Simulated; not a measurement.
## SnO, response to strain

Start from SnO in the litharge type structure (space group P4/nmm, No. 129; layered, stacked along the Cartesian z axis).

```
SnO
1.0
    3.83710     0.00000     0.00000
    0.00000     3.83710     0.00000
    0.00000     0.00000     4.75861
Sn O
2 2
Direct
  0.50000   0.00000   0.24344
  0.00000   0.50000   0.75656
  0.00000   0.00000   0.00000
  0.50000   0.50000   0.00000
```

Cartesian axes are those of the cell as printed.

Strains are applied to the cell and any free atomic positions relax; under biaxial strain the out-of-plane vector relaxes too; under stress the whole cell relaxes.

All numbers come from DFT with PBE-D3(BJ), PAW potentials and a 420 eV plane-wave cutoff, no SOC.

Notes on the quantities. pressure: mean of the normal stresses, compression positive.

| variant | volume per atom | pressure |
|---|---|---|
| base | 17.52 Å³ | 0.0 GPa |
| biaxial strain −0.73 %, plane normal [001] | 17.35 Å³ | 0.8 GPa |
| biaxial strain −0.38 %, plane normal [001] | 17.43 Å³ | 0.4 GPa |
| biaxial strain +1.21 %, plane normal [001] | [?] | -1.3 GPa |
| biaxial strain +1.80 %, plane normal [001] | [?] | -1.9 GPa |
| isotropic strain +1.97 % | 18.57 Å³ | -2.6 GPa |
| uniaxial strain ε_xx = −0.65 % | 17.40 Å³ | 0.4 GPa |
| uniaxial strain ε_yy = +4.26 % | 18.26 Å³ | -2.4 GPa |
| uniaxial stress, 2 GPa compression along x | [?] | – |
| uniaxial stress, 3 GPa compression along x | [?] | – |

Problem. What belongs in the blanks?

Solution. 
- biaxial strain +1.21 %, plane normal [001], volume per atom: 17.79 Å³
- biaxial strain +1.80 %, plane normal [001], volume per atom: 17.92 Å³
- uniaxial stress, 2 GPa compression along x, volume per atom: 17.45 Å³
- uniaxial stress, 3 GPa compression along x, volume per atom: 17.42 Å³

Beyond what the load breaks, stability against distortions was not tested. All final runs are without spin polarisation.
